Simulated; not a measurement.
Start from In2O3 in the corundum structure (space group R-3c, No. 167; a = 5.5126 Å, c = 14.5353 Å (hexagonal axes)).

Structures relaxed with PBEsol, no SOC.

Base:

Simulated powder pattern, Cu Kα1, λ = 1.54056 Å (kinematic, ideal powder, no thermal factors, no anomalous dispersion; the 8 strongest lines at most, above 2 %, up to 2θ = 90°):

```json
[
 {"2θ (°)": "22.26", "I/Imax (%)": "19", "hkl": "(012)"},
 {"2θ (°)": "30.90", "I/Imax (%)": "100", "hkl": "(104)"},
 {"2θ (°)": "32.46", "I/Imax (%)": "93", "hkl": "(110)"},
 {"2θ (°)": "45.42", "I/Imax (%)": "40", "hkl": "(024)"},
 {"2θ (°)": "50.09", "I/Imax (%)": "33", "hkl": "(116)"},
 {"2θ (°)": "56.93", "I/Imax (%)": "38", "hkl": "(214)"},
 {"2θ (°)": "57.90", "I/Imax (%)": "28", "hkl": "(300)"},
 {"2θ (°)": "76.51", "I/Imax (%)": "13", "hkl": "(134)"}
]
```

Modification: Ga takes the place of In on all its sites; the structure is relaxed again.

Q: Predict the new powder pattern.

A: 
Simulated powder pattern, Cu Kα1, λ = 1.54056 Å (kinematic, ideal powder, no thermal factors, no anomalous dispersion; the 8 strongest lines at most, above 2 %, up to 2θ = 90°):

```json
[
 {"2θ (°)": "24.43", "d (Å)": "3.641", "I/Imax (%)": "26", "hkl": "(012)"},
 {"2θ (°)": "33.72", "d (Å)": "2.656", "I/Imax (%)": "100", "hkl": "(104)"},
 {"2θ (°)": "35.89", "d (Å)": "2.500", "I/Imax (%)": "83", "hkl": "(110)"},
 {"2θ (°)": "50.07", "d (Å)": "1.820", "I/Imax (%)": "40", "hkl": "(024)"},
 {"2θ (°)": "54.97", "d (Å)": "1.669", "I/Imax (%)": "44", "hkl": "(116)"},
 {"2θ (°)": "63.12", "d (Å)": "1.472", "I/Imax (%)": "36", "hkl": "(214)"},
 {"2θ (°)": "64.50", "d (Å)": "1.443", "I/Imax (%)": "31", "hkl": "(300)"},
 {"2θ (°)": "73.70", "d (Å)": "1.284", "I/Imax (%)": "13", "hkl": "(1 0 10)"}
]
```

The indices refer to each structure's own conventional cell; one index is shown for lines that coincide.

Stability against distortions was not tested.
